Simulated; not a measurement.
Effect of Cr vacancy, symmetric start on CrI3

Base system: a 16-atom supercell of CrI₃ in the BiI3 type structure (space group R-3, No. 148; a = 6.656 Å, c = 18.622 Å (hexagonal axes); ferromagnetic; layered, stacked along the Cartesian z axis) at its relaxed geometry.

Perturbation: one Cr atom is removed, atoms relaxed at fixed cell.

Method: PBEsol-D3(BJ), scalar-relativistic without spin-orbit coupling, earlier PAW set. k-mesh 4×3×4 (Γ-centred); smearing 0.01 eV (Fermi–Dirac).

```yaml
pressure: -1.6 GPa (base 0.0 GPa)
mean_distance_from_the_defect_site_to_its_nearest_host_atoms: 2.68 Å (base 2.67 Å)
```

Other magnetic orders, which the real material may have, were not ruled out. In so small a cell the defect repeats every few ångströms: this is an ordered compound, not a dilute defect. The mesh was chosen for an insulator and is coarse for the gapless case. The relaxation started from the undistorted host positions; the vacancy cell has no symmetry (P1), so none held the atoms in place, but other distortions were not tried. The defect cell is spin-polarised and ends with 6.2 μB, a fractional moment that hangs on the mesh and smearing.
